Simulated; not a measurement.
A stack in vacuum: 3 layers of BP-ML, started at antiparallel, shifted by (1/3,2/3) (BP-ML is planar boron phosphide; facing P atop P, which symmetry holds and which is mostly a maximum against sliding; BP-ML a predicted or substrate-bound sheet, here free).

Calculation: PBE+D3(BJ) (plane waves to 420 eV, PAW). Spin–orbit coupling is left out; PBE gaps are too small against experiment. Its k-point mesh 12×12×1, Fermi–Dirac width 0.01 eV. A dipole correction is on.

Question: Predict its spacing and gap.

Answer: 
```
Property                                                                          Value
---------------------------------------------------------------------  ----------------
gap between facing atomic planes                                           3.71, 3.72 Å
step of the vacuum level across the stack (top less bottom)                     0.00 eV
PBE gap over the mesh and listed points off it                          0.07 eV, direct
valence and conduction edges under the vacuum level of the lower face  4.43 and 4.36 eV
```
